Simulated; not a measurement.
CdS (F-43m), the program with PBEsol with spin-orbit coupling, rigid bands: Condition of this run: hydrostatic pressure 10 GPa (the target of the relaxation), with the zinc-blende structure kept, though real CdS turns to rock salt well below this pressure. band gap 1.23 eV, N_c = 1.30e18 cm⁻³ and N_v = 5.10e19 cm⁻³ at 300 K, conductivity masses of 0.144 mₑ (electrons) and 0.771 mₑ (holes). Take k_BT = 0.02585 eV.

Q: What built-in voltage has an abrupt junction with N_A = 1e17 and N_D = 1e17 cm⁻³, all dopants ionised?

A: V_bi = E_g/e − (k_BT/e) ln(N_c N_v/(N_A N_D)) = 1.23 − 0.02585 × 8.80 = 1.00 V. It follows the computed gap one for one.

Q: A film of it is 5 nm thick. Estimate the confinement energies in an infinite well.

A: ħ²π²/(2m t²) = 0.376 eV·nm²/(m/mₑ × t²) gives 104 meV for electrons and 19.5 meV for holes, so the gap would widen to about 1.35 eV. Finite barriers and nonparabolic bands lower this, and with several valleys or bands the heaviest mass along the normal sets the lowest level, not this average.

Q: Find the intrinsic carrier density and the intrinsic Fermi level.

A: n_i = √(N_c N_v) exp(−E_g/2k_BT) = 8.14e18 × exp(−23.79) = 3.8e8 cm⁻³. The level lies (k_BT/2) ln(N_v/N_c) = 47 meV from mid-gap (positive towards the conduction band). Each 0.1 eV added to the gap lowers n_i by a factor of 6.9.

Rigid, parabolic bands with the computed gap, which PBEsol makes too small, so that the built-in voltage comes out too low and n_i far too high; masses take one relaxation time for all states.
